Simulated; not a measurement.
Subject: the reaction energy. Reaction: HfO2 (P2₁/c) + ZrSi2 (Cmcm) → HfSi2 (Cmcm) + ZrO2 (P2₁/c). The sign is products less reactants.

HfSi2 (Cmcm), 6 atoms in the cell; this is a cell from a database of computed structures that this text hasn't matched to a measured one, k-point mesh 10×10×10 on the run's own vectors.
```
HfSi2
1.0
    3.68223     0.00000     0.00000
    0.00000     0.00000    -3.65908
   -1.84111     7.29785     0.00000
Hf Si
2 4
Cartesian
  0.00000   1.53964  -0.91477
  1.84111   5.75820  -2.74431
  1.84111   3.64433  -0.91477
  0.00000   3.65352  -2.74431
  1.84111   0.79171  -2.74431
  0.00000   6.50614  -0.91477
```

ZrO2 (P2₁/c), 12 atoms in the cell, k-point mesh 8×8×6 on the run's own vectors.
```
CELL_PARAMETERS angstrom
      5.18954     0.00000    -0.01196
      0.00000     5.24210     0.00000
     -0.89210     0.00000     5.30369
ATOMIC_POSITIONS crystal
  Zr 0.72423 0.95621 0.78997
  Zr 0.27577 0.04379 0.21003
  Zr 0.27577 0.45621 0.71003
  Zr 0.72423 0.54379 0.28997
  O  0.06499 0.17363 0.84999
  O  0.93501 0.82637 0.15001
  O  0.93501 0.67363 0.65001
  O  0.06499 0.32637 0.34999
  O  0.54902 0.25676 0.02446
  O  0.45098 0.74324 0.97554
  O  0.45098 0.75676 0.47554
  O  0.54902 0.24324 0.52446
```

HfO2 (P2₁/c), 12 atoms in the cell, k-point mesh 8×8×8 on the run's own vectors.
```
HfO2
1.0
    5.16079     0.00000    -0.00470
    0.00000     5.21227     0.00000
   -0.89243     0.00000     5.27670
Hf O
4 8
Direct
  0.27575   0.45714   0.70842
  0.72425   0.54286   0.29158
  0.72425   0.95714   0.79158
  0.27575   0.04286   0.20842
  0.44914   0.74279   0.97673
  0.55086   0.25721   0.02327
  0.55086   0.24279   0.52327
  0.44914   0.75721   0.47673
  0.06716   0.32870   0.34841
  0.93284   0.67130   0.65159
  0.93284   0.82870   0.15159
  0.06716   0.17130   0.84841
```

ZrSi2 (Cmcm), 6 atoms in the cell; this is a cell from a database of computed structures that this text hasn't matched to a measured one, k-point mesh 10×10×10 on the run's own vectors.
```yaml
crystal:
  lattice:
    - [0.00000, 0.00000, 3.67941]
    - [-3.70415, 0.00000, 0.00000]
    - [1.85207, -7.39489, 0.00000]
  atoms:
    - { symbol: Zr, position: [0.75000, 0.89465, 0.78930] }
    - { symbol: Zr, position: [0.25000, 0.10535, 0.21070] }
    - { symbol: Si, position: [0.25000, 0.44691, 0.89382] }
    - { symbol: Si, position: [0.75000, 0.55309, 0.10618] }
    - { symbol: Si, position: [0.75000, 0.25029, 0.50058] }
    - { symbol: Si, position: [0.25000, 0.74971, 0.49942] }
```

Plane-wave PAW calculations with the program, its default PAW set, cutoff 420 eV. The structures are at rest with PBE. Neutral cells; Fermi-Dirac smearing of at most 0.05 eV in the solids, energies taken to zero width. A dispersion term (D3(BJ), or D4 for r2SCAN) was computed beside these levels and is taken off wherever the name lacks it. Nuclei at rest; no vibrational terms. The structures are the rest points that the relaxations reached, not proven lowest. The runs are scalar-relativistic, without spin-orbit coupling.

Q: Estimate the value that PBE returns for this input.

A: 0.43 eV, for HfO2 (P2₁/c) + ZrSi2 (Cmcm) → HfSi2 (Cmcm) + ZrO2 (P2₁/c).
